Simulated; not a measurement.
Start of a relaxation of (Zr,Si)O2 alloy cell Zr7O16Si (monoclinic (baddeleyite) start), prepared with a machine-learned potential:

```xyz
24
Lattice="10.1973 -0.1309 -1.7081 -0.0750 5.2009 -0.0460 0.0091 -0.0470 5.4058" Properties=species:S:1:pos:R:3 pbc="T T T"
Zr     1.3962     2.3880     3.6253
Zr     6.4988     2.1978     2.7311
Si     3.9111     2.7664     0.9600
Zr     8.7915     2.7016     0.0767
Zr     3.6510     4.7457     3.4714
Zr     8.7594     4.8568     2.8061
Zr     1.5241     0.2558     0.9083
Zr     6.4187     0.0607     0.0721
O      0.3081     1.0485     4.6856
O      5.4291     0.6897     3.7065
O      4.5877     3.9651    -0.0572
O      9.8448     4.1800    -0.8935
O      4.7134     3.2620     2.4959
O      9.8007     3.4125     1.8000
O      0.3030     1.6593     1.9199
O      5.2489     1.5576     0.9803
O      2.0180     4.2013     4.5328
O      7.3280     3.7130     4.0019
O      2.8579     1.7812    -0.0252
O      7.8366     1.1930    -1.1483
O      2.6793     1.0517     2.5864
O      7.8302     1.1065     1.5179
O      2.5361     3.7140     1.7776
O      7.3042     3.7671     1.2893
```

Method: PBE (plane waves to 420 eV, PAW). No spin–orbit coupling. Its k-point mesh 2×4×4, Fermi–Dirac width 0.01 eV.

Held fixed: nothing of the cell; free forces relaxed under 0.03 eV/Å.

Question: What does it relax into, and how much energy is released?

Answer: The energy falls by 0.115 eV, and the end has space group P1.

```xyz
24
Lattice="10.1479 -0.1275 -1.7181 -0.0792 5.1511 -0.0802 0.0015 -0.0823 5.3954" Properties=species:S:1:pos:R:3 pbc="T T T"
Zr     1.3386     2.3219     3.6384
Zr     6.4403     2.1472     2.7207
Si     3.8949     2.7358     0.9309
Zr     8.7589     2.6763     0.0289
Zr     3.6164     4.7154     3.4109
Zr     8.6859     4.7738     2.7451
Zr     1.5142     0.2538     0.9129
Zr     6.4002     0.0451     0.0721
O      0.2674     1.0263     4.7155
O      5.3856     0.6866     3.7206
O      4.5919     3.8895    -0.1264
O      9.8225     4.0711    -0.9867
O      4.7064     3.2557     2.4390
O      9.7785     3.4132     1.7180
O      0.2580     1.5669     1.9608
O      5.2004     1.4873     0.9769
O      2.0286     4.1213     4.4717
O      7.2912     3.6424     3.9502
O      2.8303     1.7350    -0.0333
O      7.8019     1.1788    -1.1513
O      2.6640     1.0703     2.5712
O      7.7568     1.0692     1.5220
O      2.5335     3.7056     1.7125
O      7.2765     3.7066     1.2442
```
